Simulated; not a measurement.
# RbBr: energy against strain

RbBr (rock salt, Fm-3m, 43.201 Å³/atom at rest) under an equal strain ε in the (001) plane with the normal axis free, as in a coherent film. PBE in a plane-wave DFT program (PAW, default set), 420 eV, 8×8×8 Γ-centred mesh, Fermi-Dirac smearing 0.05 eV; ions are relaxed within the symmetry of each cell.

Here s stands for strain and y for E less E0.

```
strain (%)  E less E0 (meV/atom)
----------  --------------------
-3.00                          ?
-1.50                       1.95
-1.00                       0.85
-0.50                       0.21
0.00                        0.00
0.50                        0.19
1.00                        0.77
1.50                        1.69
```

The 7 complete rows are fitted with a parabola, y against s. Least squares gives y = -0.001 - 0.0686·s + 0.8095·s². Residuals (row less fit): 0.027, -0.027, -0.026, 0.001, 0.023, 0.030, -0.027; standard error 0.033 (degrees of freedom: 4). Twice the quadratic coefficient over the volume, 2 × 0.8095 meV × 10⁴ × 0.1602 / 43.201 Å³, is twice the biaxial elastic modulus of this plane = 60 ± 1.1 GPa.

Task: What does the fit predict for y at s = -3.00, and how far is the calculated value from it?

Result: y = -0.001 - 0.0686 × (-3.0) + 0.8095 × (-3.0)² = 7.490 meV/atom. The calculation gives 8.37 meV/atom, 0.880 meV/atom above the prediction (10.5 % of the range of y in the table). The row lies outside the fitted rows, so this is an extrapolation. From the scatter of the fitted rows alone, a prediction at this place has a standard error of 0.125 meV/atom, so the miss is 7.0 times that.

One order more, fitted to all 13 runs of the series, follows each within 0.01, so the miss is the next term of a smooth law. Rows are the converged runs of the series near zero and its far end; series whose fitted rows scatter by over a few per cent of the range, as at a crossing or softening among them, aren't shown in this form. Most that stay on the fit to the last digits aren't either.
